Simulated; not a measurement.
The reference is GeO2 in the rutile structure (space group P4_2/mnm, No. 136).

```yaml
crystal:
  lattice:
    - [4.41054, 0.00000, 0.00000]
    - [0.00000, 4.41054, 0.00000]
    - [0.00000, 0.00000, 2.87016]
  atoms:
    - { symbol: Ge, position: [0.00000, 0.00000, 0.00000] }
    - { symbol: Ge, position: [0.50000, 0.50000, 0.50000] }
    - { symbol: O, position: [0.30600, 0.30600, 0.00000] }
    - { symbol: O, position: [0.80600, 0.19400, 0.50000] }
    - { symbol: O, position: [0.19400, 0.80600, 0.50000] }
    - { symbol: O, position: [0.69400, 0.69400, 0.00000] }
```

Cartesian axes are those of the cell as printed.

Level of theory: r2SCAN (PAW, without spin-orbit coupling).

For the base:

The shortest interatomic distance is 3.547 bohr, the electron mass is 0.23 mₑ along c, 0.28 mₑ across (at Γ) and the band gap comes out as 2.51 eV. The valence-band top at Γ is 0.00, -0.82, -0.82 eV.

Perturbation: strain tensor (xx, yy, zz, yz, xz, xy) = (−0.46, +0.62, +0.37, +1.58, −1.25, +0.14) %; the atoms relax in the strained cell.

Question: What happens to the shortest interatomic distance, electron mass, band gap and valence-band top at Γ?

Answer: The shortest interatomic distance shrinks by 0.048 bohr (3.547 bohr → 3.499 bohr); the electron mass goes from 0.23 mₑ along c, 0.28 mₑ across (at Γ) to 0.22 mₑ along z, 0.28 mₑ across (at Γ); the band gap drops by 0.098 eV to 2.42 eV; the valence-band top at Γ (three highest levels, from the VBM) becomes 0.00, -0.78, -0.84 eV (base: 0.00, -0.82, -0.82 eV).

Masses are band curvatures over ±0.01 Å⁻¹ around the edge. Whether these cells are dynamically stable was not tested.
